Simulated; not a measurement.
Subject: the surface energy of the Pb(111) slab, the mean of its two faces. Reaction: 16 Pb (fcc) → cell A.

Cell A: a slab of Pb (fcc, Fm-3m) cut along (111), 16 atoms, hexagonal cell of 3.51 Å (10.6 Å²), symmetry P-3m1, 42.8 Å thick under 16 Å of vacuum, in-plane vectors held at the crystal's; planes from bottom to top: Pb × 16; all atoms within 0.5 Å of the crystal's sites, so no reconstruction; spin state with PBE: run without spin, k-point mesh 15×15×1.
```
CELL_PARAMETERS angstrom
      3.50663     0.00000     0.00000
      1.75332     3.03683     0.00000
      0.00000     0.00000    58.94732
ATOMIC_POSITIONS crystal
  Pb 0.00000 0.00000 0.13730
  Pb 0.33333 0.33333 0.18388
  Pb 0.66667 0.66667 0.23303
  Pb 0.00000 0.00000 0.28161
  Pb 0.33333 0.33333 0.33007
  Pb 0.66667 0.66667 0.37873
  Pb 0.00000 0.00000 0.42714
  Pb 0.33333 0.33333 0.47575
  Pb 0.66667 0.66667 0.52425
  Pb 0.00000 0.00000 0.57286
  Pb 0.33333 0.33333 0.62127
  Pb 0.66667 0.66667 0.66993
  Pb 0.00000 0.00000 0.71839
  Pb 0.33333 0.33333 0.76697
  Pb 0.66667 0.66667 0.81612
  Pb 0.00000 0.00000 0.86270
```

Reference: Pb (fcc, Fm-3m), 1 atom in the cell, a perfect crystal on lattice vectors that match the other cells', k-point mesh 15×15×16 on the run's own vectors.

All numbers come from an electronic-structure code, plane waves with PAW, the program's default PAW set, cutoff 420 eV, 500 eV for r2SCAN. The structures are at rest with PBE+D3(BJ), within the held lattices; other levels are single points on them. Neutral cells; Fermi-Dirac smearing of at most 0.10 eV in the solids, energies taken to zero width. The lattices are those relaxed with PBE+D3(BJ), so at other levels the solids can be strained, which adds to the spread. A dispersion term (D3(BJ), or D4 for r2SCAN) was computed beside these levels and is taken off wherever the name lacks it. Nuclei at rest; no vibrational terms. The structures are the rest points that the relaxations reached, not proven lowest. Spin-orbit coupling is left out. Values are for these cell sizes.

Q: Predict the value from PBE+D3(BJ).

A: 0.52 J/m², for 16 Pb (fcc) → cell A.

Q: What do the other levels give, and how wide is the spread?

A: 
```
Functional  value (J/m²)  less PBE+D3(BJ)
----------  ------------  ---------------
PBE                 0.25            -0.27
r2SCAN+D4           0.39            -0.13
```

The levels span 0.27 J/m², from PBE (0.25) to PBE+D3(BJ) (0.52).
